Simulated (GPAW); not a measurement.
Input and output of a self-consistent single point for MgSe (F-43m, 2 atoms in the cell) (GPAW).

Computed with PBEsol, GPAW PAW datasets PBEsol (made by gpaw-setup) (plane waves; GPAW).

The change in words: lattice scaled by 0.98. Reference geometry:
```
MgSe
1.0
    0.00000     2.96893     2.96893
    2.96893     0.00000     2.96893
    2.96893     2.96893     0.00000
Mg Se
1 1
Direct
  0.00000   0.00000   0.00000
  0.25000   0.25000   0.25000
```

Reference input (self-consistent single point, DFT PBEsol, plane waves, GPAW PAW datasets PBEsol (made by gpaw-setup)): mode = pw; ecut = 850 eV; xc = PBEsol; kpts = 7 7 7; mesh shift (steps) = 0 0 0; occupations.name = fermi-dirac; occupations.width = 0 eV; nbands = -8; convergence.density = 1e-05 e/electron; convergence.energy = 1e-05 eV/electron; convergence.bands = -6; symmetry.symmorphic = false. This run's input differs from it in these lines:

```diff
@@ -5,5 +5,5 @@
 atoms = Atoms(['Mg', 'Se'],
-              cell=[[0.000000, 2.968930, 2.968930],
-                    [2.968930, 0.000000, 2.968930],
-                    [2.968930, 2.968930, 0.000000]],
+              cell=[[0.000000, 2.909551, 2.909551],
+                    [2.909551, 0.000000, 2.909551],
+                    [2.909551, 2.909551, 0.000000]],
               scaled_positions=[[0.000000, 0.000000, 0.000000],
```

Output (repeated stretches shortened):

```
     iter     time        total  log10-change:
                         energy   eigst   dens
iter:   1 --:--:--    -8.316460   +0.55
iter:   2 --:--:--    -8.276735   -0.42  -1.14
iter:   3 --:--:--    -8.067807   -1.35  -1.17
iter:   4 --:--:--    -8.071131   -2.24  -1.58
iter:   5 --:--:--    -8.074319   -2.99  -1.67
iter:   6 --:--:--    -8.072497   -3.75  -2.36
iter:   7 --:--:--    -8.072509   -4.89  -2.98
iter:   8 --:--:--    -8.072559c  -5.19  -2.95
iter:   9 --:--:--    -8.072520c  -5.48  -3.12
iter:  10 --:--:--    -8.072519c  -7.03  -4.00
iter:  11 --:--:--    -8.072518c  -6.64  -4.00
iter:  12 --:--:--    -8.072517c  -7.17  -4.08
iter:  13 --:--:--    -8.072517c  -8.07c -4.43
iter:  14 --:--:--    -8.072517c  -8.70c -4.66
iter:  15 --:--:--    -8.072517c  -8.21c -4.48
iter:  16 --:--:--    -8.072517c  -9.31c -4.93
iter:  17 --:--:--    -8.072517c  -9.98c -4.97
iter:  18 --:--:--    -8.072517c  -9.83c -5.00
iter:  19 --:--:--    -8.072517c -10.63c -5.13c
Converged after 19 iterations.

Dipole moment: (-3.282449, -3.282449, -3.282449) |e|*Ang

Energy contributions relative to reference atoms: (reference = -71496.016937)

Kinetic:        +13.713081
Potential:      -11.992557
External:        +0.000000
XC:              -9.730942
Entropy (-ST):   +0.000000
Local:           -0.062099
SIC:             +0.000000
--------------------------
Free energy:     -8.072517
Extrapolated:    -8.072517

Showing only first 2 kpts
 Kpt  Band  Eigenvalues  Occupancy
  0     6      2.39529    2.00000
  0     7      2.39529    2.00000
  0     8      5.18401    0.00000
  0     9      9.62482    0.00000

  1     6      2.11599    2.00000
  1     7      2.11599    2.00000
  1     8      6.45426    0.00000
  1     9      8.89209    0.00000

Fermi level: 3.78965

Gap: 2.789 eV
Transition (v -> c):
  (s=0, k=0, n=7, [0.00, 0.00, 0.00]) -> (s=0, k=0, n=8, [0.00, 0.00, 0.00])
No difference between direct/indirect transitions
Energy (eV): -8.072517

Forces in eV/Ang:
  0 Mg    0.00000   -0.00000   -0.00000
  1 Se   -0.00000    0.00000   -0.00000

Stress tensor:
    -0.020790     0.000000    -0.000000
     0.000000    -0.020790     0.000000
    -0.000000     0.000000    -0.020790
Stress (GPa, Voigt): [-3.3309 -3.3309 -3.3309  0.     -0.      0.    ]
```

The run converged in 19 iterations. GPAW prints stress with tension positive. Against the reference run the free energy goes up by 15.5 meV/atom, the pressure goes from 0.04 to 3.33 GPa and the gap on the mesh goes from 2.527 to 2.789 eV.

The starting cell comes from a database of computed structures (which also holds hypothetical and non-ambient phases and stackings), without a prior relaxation at this level. For this run, on top of that: lattice scaled by 0.98. With a pressure of about 3 GPa the cell is away from its equilibrium volume at this level.

Cost on one core of a shared machine: roughly 40 s.
